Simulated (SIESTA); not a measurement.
A self-consistent single point of BiS (Cm, 4 atoms in the cell) with SIESTA.

Method of the run: LDA PW92, numerical atomic orbitals TZDP, PseudoDojo LDA standard norm-conserving potentials (rewritten from UPF to PSML) (SIESTA 5.4.2).

```
CELL_PARAMETERS angstrom
      2.83287    -2.79049     0.00000
      2.83287     2.79049     0.00000
     -1.65000     0.00000    10.87060
ATOMIC_POSITIONS crystal
  Bi 0.19052 0.19052 0.34731
  Bi 0.81082 0.81082 0.65729
  S  0.73361 0.73361 0.38560
  S  0.26639 0.26639 0.61440
```

Reference input (self-consistent single point, DFT, LDA PW92, numerical atomic orbitals DZP, PseudoDojo LDA standard norm-conserving potentials (rewritten from UPF to PSML)): XC.functional = LDA; XC.authors = PW92; potentials = PseudoDojo LDA standard; PAO.BasisSize = DZP; PAO.EnergyShift = 0.01 Ry; MeshCutoff = 400 Ry; kgrid.MonkhorstPack = 3 3 1; OccupationFunction = FD; ElectronicTemperature = 0.1 eV; MaxSCFIterations = 150; SCF.Mixer.Method = Broyden; SCF.Mixer.Weight = 0.25. This run's input differs from it in these lines:

```diff
@@ -26,3 +26,3 @@
 XC.authors                   PW92
-PAO.BasisSize                DZP
+PAO.BasisSize                TZDP
 PAO.EnergyShift              0.01 Ry
```

Output (repeated stretches shortened):

```
reinit: Reading from file input.fdf

reinit: System Name: BiS
reinit: System Label: siesta

Stopping Program from Node:    0
Stopping Program from Node:    0
```

The program stopped before any SCF iteration, while it was building the basis of S. TZDP asks for a second zeta of the polarization orbital for state 3p, and there SIESTA reports "Split-norm parameter is too small, (degenerate 2nd zeta):   0.150000". With DZP, which has only one polarization zeta, the same cell runs and converges. 

The starting cell comes from a database of computed structures (which also holds hypothetical and non-ambient phases and stackings), without a prior relaxation at this level. Its lattice was rescaled by up to half a per cent. One atom was moved a little off its site on purpose.
